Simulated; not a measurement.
Subject: the reaction energy. Reaction: 6 B (Pm-3m) + Ca (fcc) → CaB6 (Pm-3m). A negative value means that the right-hand side lies lower.

CaB6 (Pm-3m), 56 atoms in the cell, a perfect crystal on lattice vectors that match the other cells', k-point mesh 3×3×3 on the run's own vectors.

B (Pm-3m), 6 atoms in the cell; this is a structure built by hand that this text hasn't matched to a measured one, k-point mesh 8×8×8 on the run's own vectors.
```yaml
crystal:
  lattice:
    - [4.15783, 0.00000, 0.00000]
    - [0.00000, 4.15783, 0.00000]
    - [0.00000, 0.00000, 4.15783]
  atoms:
    - { symbol: B, position: [0.19525, 0.50000, 0.50000] }
    - { symbol: B, position: [0.80475, 0.50000, 0.50000] }
    - { symbol: B, position: [0.50000, 0.19525, 0.50000] }
    - { symbol: B, position: [0.50000, 0.80475, 0.50000] }
    - { symbol: B, position: [0.50000, 0.50000, 0.19525] }
    - { symbol: B, position: [0.50000, 0.50000, 0.80475] }
```

Ca (fcc, Fm-3m), 1 atom in the cell, k-point mesh 18×18×18 on the run's own vectors. Conventional cell: a = 5.526 Å, b = 5.526 Å, c = 5.526 Å, α = 90.00°, β = 90.00°, γ = 90.00°.

Computed with an electronic-structure code (plane waves, PAW), the program's default PAW set, cutoff 500 eV. The structures are at rest with PBE; other levels are single points on them. Neutral cells; Fermi-Dirac smearing of at most 0.10 eV in the solids, energies taken to zero width. The lattices are those relaxed with PBE, so at other levels the solids can be strained. A dispersion term (D3(BJ), or D4 for r2SCAN) was computed beside these levels and is taken off wherever the name lacks it. Nuclei at rest; no vibrational terms. No structure search was made; lower ones may exist.

Question: Predict the value from r2SCAN.

Answer: -6.50 eV, for 6 B (Pm-3m) + Ca (fcc) → CaB6 (Pm-3m).

The program is a first-principles code.
